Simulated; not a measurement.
Cell and atoms of amorphous carbon (C128):

```xyz
128
Lattice="10.0631 0.0936 -0.1102 0.0940 9.7316 0.1122 -0.1097 0.1104 10.1015" Properties=species:S:1:pos:R:3 pbc="T T T"
C      9.4585     4.7777     5.2908
C      7.3108     9.5787     5.8882
C      6.7997     7.0181     5.8226
C      9.7395     7.5403     6.3473
C      8.8063     6.6276     1.0986
C      8.4261     4.2687     8.0176
C      9.7040     8.0709     2.5252
C      1.8980     7.6296     7.9239
C      6.4754     5.1124     2.4777
C      4.6624     7.6507     4.1642
C      7.0242     8.4590     1.1310
C      0.1188     3.3794     5.4007
C      9.8999     1.6519     1.2538
C      4.8132     1.5507     2.5124
C      5.1375     2.5606     4.7855
C      2.3654     1.6606     1.2772
C      1.2973     4.1211     4.6235
C      0.2571     1.6509     8.8523
C      7.6159     7.2738     1.6515
C      7.2496     2.4558     6.4728
C      6.2212     2.7875     9.0937
C      5.4765     7.1054     8.3380
C      4.4175     8.0723     8.2717
C      1.6129     6.5048     4.6287
C      5.8663     2.3434     0.2965
C      1.3984     7.7125     5.3554
C      1.9595     5.4313     2.5282
C      7.7910     3.0102     5.1137
C      9.6887     4.7711     8.3434
C      2.8423     4.9443     6.9985
C      4.3694     8.7024     5.0948
C      6.1164     4.5021     3.7596
C      6.9365     5.4355     5.9228
C      1.3227     8.2626     9.0251
C      2.5100     2.7020     8.2869
C      4.4211     2.0312     0.0839
C      9.7078     2.3587     7.6276
C      4.7086     9.4421     8.4696
C      5.1339     5.9115     7.6093
C      1.6294     1.6874     9.0758
C      3.7746     6.0315     7.3523
C      6.8020     8.9171     3.4751
C      2.2609     7.4694     1.1892
C      6.1049     2.3476     2.6614
C      9.5656     8.5069     3.8198
C      6.0621     7.6205     3.5191
C      7.1004     0.7067     8.3341
C      8.1290     4.5795     5.4620
C      9.7939     4.0977     2.4093
C      3.4225     3.9170     5.9465
C      8.6477     6.1299     9.9467
C      5.5392     5.8447     1.5621
C      3.9554     9.0797     1.5261
C      3.2818     7.3245     7.8239
C      1.8603     2.4098     6.9411
C      6.5639     7.2669     9.1311
C      6.4379     2.9424     1.5068
C      1.1431     0.5876     5.2607
C      2.2058     5.0251     9.6384
C      1.0108     4.4182     3.1844
C      1.9298     9.0733     5.2784
C      2.7031     3.7283     4.7510
C     10.0443     8.6280     9.0871
C      9.4838     9.1761     1.5880
C      0.8647     5.3670     5.2947
C      2.4571     6.3549     3.5869
C      1.1589     2.0900     1.7497
C      4.6391     5.5539     0.6761
C      7.3137     5.0569     8.2809
C      5.8267     6.8213     4.7448
C      8.3709     2.1180     9.9297
C      5.8231     3.4236     6.9009
C      4.7401     3.3410     5.8799
C      2.0482     1.3035     6.2006
C      5.8899     9.8291     9.3032
C      9.8270     1.1304     4.6652
C      6.5063     6.6433     2.3891
C      0.5871     3.1133     6.8708
C      9.0428     0.2532     3.7078
C      8.5909     3.8188     1.7224
C      5.2595     2.9140     8.1664
C      0.8145     3.2377     2.4221
C      7.5137     2.1682     8.7823
C      7.1058     0.8847     6.7152
C      3.3701     7.9032     2.0642
C      3.2443     2.9964     3.6517
C      3.9525     2.2415     8.5719
C      2.2642     8.2714     0.0956
C      3.3345     9.2191     5.7473
C      8.9017     8.4871     8.3003
C      3.3503     3.4412     2.2695
C      7.2809     4.1341     1.7366
C      9.3424     0.5867     2.1883
C      9.4456     9.3545     0.0377
C      1.2754     6.3101     1.3902
C      3.4260     5.0344     0.4648
C      9.2712     2.3920     4.8712
C      3.9212     0.8025     7.7951
C      4.2499     2.0310     3.8343
C      3.5485     7.2437     3.2921
C      1.0907     7.0533     6.8624
C      5.0921     0.2446     1.6719
C      5.9864     5.3810     4.7620
C      6.4733     9.2583     2.0756
C      7.4146     8.1183     6.3151
C      2.3593     0.8547     0.0963
C      9.9716     6.8510     1.7600
C      8.6266     7.9127     7.1010
C      3.1171     9.3861     0.3929
C      6.2398     4.9284     7.2455
C      2.1741     4.2354     8.3544
C      6.4068     3.0032     4.0445
C      8.2662     2.8166     7.6152
C      9.9717     7.9001     5.0502
C      9.8256     5.5651     9.4591
C      3.2013     0.5808     6.6056
C      8.8606     2.6622     0.9288
C      7.5787     9.6512     4.3650
C      0.8100     4.4052     7.6609
C      1.3645     5.5090     6.6948
C      3.7414     2.2416     1.4700
C      9.5367     1.2036     9.9178
C      5.3979     0.8841     0.2859
C      7.4741     6.1569     9.1552
C      8.0302     9.2722     9.1605
C      6.7705     8.6310     9.7688
C      1.1686     5.4919     0.0821
C      2.9774     4.6432     1.8119
```

The numbers are results of PBE, scalar-relativistic without spin-orbit coupling (plane waves to 420 eV, PAW), not measurements. In the spin-polarised cell the level spacing at the Fermi energy can part levels of unlike spin.

Preparation: random packing, a CHGNet melt and quench, and a DFT relaxation. The hot cell started wider than the set density and was brought back towards it in steps. It is the lowest in DFT energy of 4 quenches. It is a model cell: composition and starting density were chosen by hand, and all elements were melted together. No dispersion term was used. A short ab initio anneal came between quench and relaxation. Its density started from a set value of 2.76 and ended at 2.58 g/cm³. The simulated quench (nominally 1600 K/ps over its main leg) is rapid and tends to freeze in more defects than a deposited or slowly cooled glass has. One small periodic cell is one sample of the glass; other quenches scatter about these values. The volume was held where the preparation left it and the shape relaxed, at a PBE pressure of 6.9 GPa. Stress components on the final sampling reach 7.0 GPa. On a 2×2×2 Γ-centred mesh force components of up to 0.17 eV/Å stay, since the relaxation ran on one k-point at (1/4, 1/4, 1/4).

Bonds are counted up to C-C 1.82 Å.

Problem. Give the coordination numbers, mean bond lengths and angles.

Solution. 
| Quantity | Result |
|---|---|
| Mean coordination of C | 3.31 (2 with 2, 84 with 3, 42 with 4) |
| Mean C-C bond | 1.482 Å (spread 0.086 Å, 212 counted) |
| Bond angle at C | mean 114.1°, spread 15.1° |
